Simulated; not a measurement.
Consider KNbO₃ in the cubic perovskite structure (space group Pm-3m, No. 221; a = 3.986 Å).

All numbers come from PBEsol, without spin-orbit coupling.

Carriers are added at fixed cell with a uniform background; the Fermi–Dirac width is that of 300 K.

One change was made to it. Results:

| quantity | base | after |
|---|---|---|
| Fermi level relative to the doped band's edge (positive inside the band; to 0.05 eV) | – | +1.50 eV |
| gap character | indirect, R → Γ | indirect, R → Γ |
| gap between the host's bands | 1.53 eV | 2.55 eV |

Q: Which change produced these results?
A) electrons 3.0×10^21 cm⁻³
B) holes 7.0×10^21 cm⁻³
C) electrons 7.0×10^21 cm⁻³
D) electrons 2.0×10^22 cm⁻³

A: D, electrons 2.0×10^22 cm⁻³. For comparison, the Fermi level from band edge in the other runs: holes 7.0×10^21 cm⁻³ gives +0.20 eV; electrons 7.0×10^21 cm⁻³ gives +0.80 eV; electrons 3.0×10^21 cm⁻³ gives +0.35 eV.

Charged cell with a jellium background: band edges are those of the host's band count, energies are not comparable with the neutral cell, and many-body gap narrowing is missing. Whether these cells are dynamically stable was not tested. Many cubic perovskites are stable only at high temperature; tilts and polar distortions were not tested. This is not the structure that KNbO3 has at room temperature and ambient pressure.
